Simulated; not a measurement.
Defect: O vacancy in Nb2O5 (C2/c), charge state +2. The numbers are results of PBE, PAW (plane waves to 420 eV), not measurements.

Cell of 112 host sites held at the relaxed PBE lattice; the Γ point alone; Fermi-Dirac width 0.01 eV, spin-restricted; finite-size errors left in. Energies are static. The charge state is imposed; whether it is stable for some Fermi level was not computed. Forms of the defect that were not tried may lie lower. The start lies 0.56 eV above the lowest site run (PBE).

Image 4 of the converged band (a nearby O atom hops onto the vacant site), 0.21 eV above the start, with the true forces in eV/Å:

```xyz
111
Lattice="12.880 0.000 0.079 0.000 9.891 0.000 -2.743 0.000 10.947" Properties=species:S:1:pos:R:3:forces:R:3 pbc="T T T"
Nb     4.234     3.594     1.298   -0.0350    0.0472   -0.0112
Nb     2.924     3.658     6.846    0.0011   -0.0012    0.0011
Nb     4.346     8.635     1.378   -0.0016   -0.0216   -0.0041
Nb     2.986     8.554     6.813   -0.0177    0.0184   -0.0087
Nb     0.766     3.772     4.164    0.0040   -0.0357   -0.0294
Nb    -0.528     3.860     9.606    0.0082    0.0671    0.0070
Nb     0.637     8.706     4.427   -0.0364   -0.0840    0.0211
Nb    -0.579     8.644     9.602   -0.0051   -0.0068   -0.0087
Nb     1.537     1.060     1.772   -0.0298   -0.1519    0.1173
Nb     0.043     1.287     6.960   -0.0161    0.0157    0.0098
Nb     1.289     6.499     1.630    0.0131   -0.0651   -0.0355
Nb     0.051     6.117     6.880   -0.0007   -0.0329    0.0101
Nb     3.714     1.305     4.161    0.0175   -0.0002   -0.0140
Nb     2.280     1.195     9.553   -0.0146   -0.0006    0.0102
Nb     3.584     6.205     4.068    0.0072    0.0007    0.0169
Nb     2.247     6.245     9.560    0.0445    0.0204   -0.0056
O      1.080     4.630     6.195    0.0009   -0.0089   -0.0008
O      2.433     9.667     0.691   -0.0104   -0.0472   -0.0028
O      1.050     9.545     6.146   -0.0063   -0.0095    0.0078
O      2.614     2.784     4.798    0.0036   -0.0047   -0.0184
O      1.278     2.705    10.141   -0.0856   -0.0227    0.0296
O      2.576     7.720     4.784   -0.0018   -0.0052    0.0120
O      1.247     7.760    10.267    0.0040   -0.0018    0.0056
O      3.336     2.034     2.154   -0.0876    0.0122   -0.0669
O      1.929     2.123     7.511    0.0064    0.0033    0.0021
O      3.252     7.114     2.051    0.0176   -0.0116   -0.0020
O      1.909     7.070     7.530    0.0063    0.0045   -0.0087
O      1.725     0.336     3.476   -0.0043   -0.0577    0.0692
O      0.434     0.258     8.914   -0.0023   -0.0086   -0.0029
O      1.710     5.342     3.392    0.0104   -0.0174    0.0218
O      0.363     5.322     8.838    0.0174    0.0249   -0.0040
O     -1.032     4.388     4.115    0.0089   -0.0188   -0.0123
O     -2.377     4.334     9.555   -0.0048   -0.0142   -0.0095
O     -1.063     9.383     4.132   -0.0109   -0.0100   -0.0019
O     -2.385     9.306     9.588    0.0041   -0.0038   -0.0054
O     -0.233     0.721     1.260   -0.0279   -0.0509    0.0265
O     -1.714     0.521     6.831    0.0013   -0.0025   -0.0057
O     -0.357     5.509     1.409   -0.0020   -0.0003    0.0006
O     -1.715     5.465     6.823   -0.0037   -0.0117    0.0063
O      0.080     2.268     5.438    0.0108   -0.0033   -0.0133
O     -0.486     3.805    11.506    0.1266    0.5010    0.0398
O      0.013     7.119     5.301   -0.0348   -0.0488   -0.0028
O     -1.228     7.120    10.874   -0.0016    0.0004   -0.0022
O      5.003     0.214     0.146   -0.0042   -0.0031   -0.0150
O      3.608     0.195     5.595    0.0132    0.0175   -0.0039
O      4.716     5.147     0.060    0.1196    0.0188   -0.0094
O      3.579     5.152     5.535    0.0056   -0.0039    0.0103
O      4.173     4.681     2.734    0.0204    0.0092    0.0308
O      2.897     4.702     8.324    0.0076    0.0029   -0.0041
O      4.288     9.623     2.894   -0.0125    0.0221   -0.0160
O      2.951     9.603     8.284   -0.0063    0.0086    0.0083
O      0.788     2.759     2.674    0.0172   -0.0124   -0.0652
O     -0.658     2.587     8.245    0.0192    0.0000    0.0112
O      0.657     7.920     2.584    0.0365   -0.0403    0.0197
O     -0.612     7.651     8.085    0.0024   -0.0056   -0.0032
Nb    10.722     1.220     1.404   -0.0110   -0.0032   -0.0047
Nb     9.362     1.177     6.899   -0.0006   -0.0001   -0.0042
Nb    10.711     6.107     1.419   -0.0036   -0.0033    0.0032
Nb     9.319     6.129     6.895   -0.0029    0.0016    0.0075
Nb     7.289     1.232     4.184    0.0088   -0.0012   -0.0058
Nb     5.884     1.248     9.640   -0.0167   -0.0013    0.0027
Nb     7.201     6.169     4.182    0.0020   -0.0003    0.0017
Nb     5.884     6.185     9.654    0.0182   -0.0074   -0.0016
Nb     7.882     3.640     1.440   -0.0323   -0.0120   -0.0101
Nb     6.539     3.638     6.917    0.0009    0.0025   -0.0033
Nb     7.939     8.610     1.428    0.0020    0.0016    0.0011
Nb     6.569     8.607     6.924   -0.0043    0.0005   -0.0033
Nb    10.029     3.730     4.159    0.0077    0.0020   -0.0051
Nb     8.676     3.730     9.607   -0.0012   -0.0084    0.0031
Nb     9.979     8.618     4.137   -0.0022    0.0011   -0.0013
Nb     8.685     8.671     9.641   -0.0040   -0.0012    0.0054
O      8.934     2.113     0.767   -0.0069    0.0003   -0.0046
O      7.542     2.117     6.252   -0.0031    0.0008   -0.0029
O      8.903     7.065     0.775    0.0040   -0.0013    0.0002
O      7.551     7.053     6.235   -0.0036   -0.0003    0.0003
O      9.035     0.305     4.833   -0.0016   -0.0025   -0.0053
O      7.694     0.321    10.299   -0.0042    0.0005   -0.0015
O      9.043     5.257     4.828   -0.0015    0.0019   -0.0020
O      7.670     5.274    10.308    0.0063   -0.0072   -0.0008
O      9.723     4.585     2.100    0.0038    0.0026    0.0034
O      8.358     4.588     7.569   -0.0028   -0.0013   -0.0013
O      9.753     9.553     2.072   -0.0109   -0.0042    0.0006
O      8.372     9.522     7.565   -0.0036    0.0007   -0.0014
O      8.235     2.781     3.493   -0.0021   -0.0005   -0.0063
O      6.859     2.795     8.959    0.0000   -0.0019    0.0033
O      8.211     7.735     3.515   -0.0046   -0.0017   -0.0043
O      6.853     7.723     8.985    0.0075    0.0004   -0.0028
O      5.470     1.941     4.226    0.0055    0.0142   -0.0158
O      4.076     1.877     9.610   -0.0166    0.0072    0.0015
O      5.396     6.822     4.116    0.0010    0.0066    0.0078
O      4.029     6.819     9.694    0.0282    0.0370   -0.0125
O      6.068     2.999     1.374   -0.0188    0.0030   -0.0223
O      4.722     3.009     6.890   -0.0021   -0.0027   -0.0029
O      6.106     7.951     1.439    0.0023   -0.0017    0.0025
O      4.757     7.897     6.899   -0.0072    0.0152   -0.0054
O      6.530     4.680     5.435   -0.0017   -0.0037   -0.0027
O      5.156     4.662    10.912   -0.0021    0.0079   -0.0042
O      6.535     9.603     5.429   -0.0043    0.0048   -0.0011
O      5.169     9.612    10.888   -0.0018    0.0018   -0.0006
O     11.419     2.738     0.157    0.0088   -0.0080    0.0044
O     10.044     2.695     5.636   -0.0029    0.0004   -0.0058
O     11.427     7.653     0.179   -0.0010    0.0036   -0.0064
O     10.054     7.651     5.642   -0.0015   -0.0034    0.0003
O     10.755     2.205     2.901   -0.0074   -0.0033   -0.0021
O      9.372     2.191     8.390   -0.0014   -0.0031   -0.0006
O     10.722     7.160     2.906    0.0018   -0.0017    0.0034
O      9.363     7.132     8.384    0.0015   -0.0031   -0.0040
O      7.227     0.240     2.686   -0.0046    0.0001   -0.0001
O      5.863     0.222     8.154   -0.0044    0.0034    0.0056
O      7.205     5.155     2.693   -0.0026    0.0005    0.0008
O      5.843     5.174     8.170    0.0019   -0.0023   -0.0013
```
